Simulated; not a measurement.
End structure of NH3 on the 1x1 (110) surface of bcc W, one in a 2x2 cell, started at the site 'bridge W-W (span 3.2 Å)':

```xyz
20
Lattice="5.5154 0.0000 0.0000 -1.8385 5.1999 0.0000 0.0000 0.0000 26.0000" Properties=species:S:1:pos:R:3 pbc="T T T"
W      0.9192     1.3000     9.6951
W      0.0000     3.8999     9.6951
W      3.6769     1.3000     9.6951
W      2.7577     3.8999     9.6951
W      0.0000     0.0000    11.8698
W     -0.9192     2.6000    11.8698
W      2.7577     0.0000    11.8698
W      1.8385     2.6000    11.8698
W      0.9158     1.2941    14.1255
W      0.0140     3.8898    14.1325
W      3.6634     1.3094    14.1323
W      2.7607     3.9034    14.1254
W     -0.0008    -0.0029    16.3079
W     -0.9167     2.5987    16.2854
W      2.7568     0.0019    16.2854
W      1.8373     2.5984    16.4223
N      1.8221     2.5928    18.7187
H      2.7833     2.6039    19.0710
H      1.3254     3.4214    19.0578
H      1.3442     1.7485    19.0467
```

Slab: 20 atoms, 6.6 Å thick at the start under the adsorbate (thin: gaps and levels are the slab's own); k 6x6x1, smearing 0.1 eV, dipole-corrected; single point; no symmetry held, on the structure that PBE left; no spin, no spin-orbit, no U, no dispersion correction. At the end it is bonded to W. In PBE it is, or lies within 0.03 eV of, the lowest of the starts that converged; the order may differ at this level.

A negative adsorption energy means that the adsorbate is more stable on the surface than in its reference.

Q: Predict the work function of the top face from r2SCAN, at the PBE geometry.

A: 2.53 eV

Q: What is the computed adsorption energy against NH3(g) at the same level (r2SCAN, at the PBE geometry)?

A: -0.98 eV

Q: Estimate the change of the work function that r2SCAN, at the PBE geometry returns for this input.

A: -2.36 eV
